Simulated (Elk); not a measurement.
Input and output of a self-consistent single point for Tl (P6_3/mmc, 4 atoms in the cell) (Elk).

Method: PBE, spin-orbit coupling in second variation, all-electron FP-LAPW, Elk's shipped species files, APW+lo basis with extra local orbitals in Elk.

```xyz
4
Lattice="3.4767 0.0000 0.0000 -1.7384 3.0109 0.0000 0.0000 0.0000 11.1631" Properties=species:S:1:pos:R:3 pbc="T T T"
Tl     0.0000     0.0000     0.0000
Tl     0.0000     0.0000     5.5815
Tl     0.0000     2.0073     2.7908
Tl     1.7384     1.0036     8.3723
```

Reference input (self-consistent single point, DFT, PBE, all-electron FP-LAPW, Elk's shipped species files, APW+lo basis with extra local orbitals): xctype = 20; rgkmax = 7.5; stype = 0; swidth = 0.00183747 Ha; ngridk = 7 7 2; gmaxvr = 16 1/bohr; nxlo = 2; lorbcnd = true; lmaxi = 2. This run's input differs from it in these lines:

```diff
@@ -5,2 +5,5 @@
   20
+
+spinorb
+  .true.
 
@@ -20,2 +23,5 @@
   2
+
+nempty
+  10
```

Output (repeated stretches shortened):

```
│ Self-consistent loop started │
│ Loop number : 1 │
 total energy                :     -81161.6948414
 total moment                :  -0.5405242323E-22 -0.6414898759E-22 -0.5434087451E-25
│ Loop number : 2 │
 total energy                :     -81162.1109973
 total moment                :  -0.3794698729E-21 -0.3148439022E-21  0.1052071749E-23
RMS change in Kohn-Sham potential (target) :   0.1335484593     (  0.1000000000E-05)
Absolute change in total energy (target)   :   0.4161559181     (  0.1000000000E-03)
│ Loop number : 3 │
 total energy                :     -81162.2305977
   [... lines left out ...]
 total energy                :     -81154.9271527
 total moment                :  -0.1546525988E-21  0.2025497028E-21  0.1156689436E-21
RMS change in Kohn-Sham potential (target) :   0.5067347013E-07 (  0.1000000000E-05)
Absolute change in total energy (target)   :   0.2492978965E-03 (  0.1000000000E-03)
│ Loop number : 15 │
 total energy                :     -81154.9271520
 total moment                :  -0.2431758732E-21 -0.3060761534E-21 -0.2982306379E-22
RMS change in Kohn-Sham potential (target) :   0.9585149435E-08 (  0.1000000000E-05)
Absolute change in total energy (target)   :   0.6303717964E-04 (  0.1000000000E-03)
Convergence targets achieved

│ Loop number : 16 │

Energies :
 Fermi                       :     0.192811400031
 xc effective B-field        :    -0.821867715807E-07
 external B-field            :      0.00000000000
 total energy                :     -81154.9271536
 (external B-field energy excluded from total)

Density of states at Fermi energy :    171.9949175
 (states/Hartree/unit cell)

Estimated indirect band gap :   0.4798736262E-03
 from k-point     10 to k-point      7
Estimated direct band gap   :   0.1384653334E-01
 at k-point      8

Charges :
 core                        :    248.0000000
 valence                     :    76.00000000
 interstitial                :    5.727639990
 muffin-tins (core leakage)
  species :    1 (Tl)
   atom    1                 :    79.56634432     (  0.3715463076E-04)
   [... lines left out ...]
   atom    3                 :   0.3036555816E-22 -0.5197602919E-22 -0.3078686792E-22
   atom    4                 :   0.3036555816E-22 -0.5197602919E-22 -0.3078686792E-22
 total in muffin-tins        :  -0.2406641282E-21 -0.2779627136E-21 -0.6157373584E-22
 total moment                :  -0.2379060840E-21 -0.3645307219E-21  0.4161971411E-22

│ Self-consistent loop stopped │
```

The run converged in 16 iterations. The count includes the last loop, which Elk runs after its targets are met. 

The starting cell comes from a database of computed structures (which also holds hypothetical and non-ambient phases and stackings), without a prior relaxation at this level. Its lattice was rescaled by a random factor within 2.5 % of one. Values depend on the basis (sphere radii, cutoffs, local orbitals), which need not be converged. The log's line on a gap gives a spacing of levels on this mesh, which the program prints for metals too.

These are the values that this program gave, and no reference: the basis lacks p1/2 orbitals, which heavy p elements need under spin-orbit coupling.

Cost on one core of a shared machine: roughly 90 s.
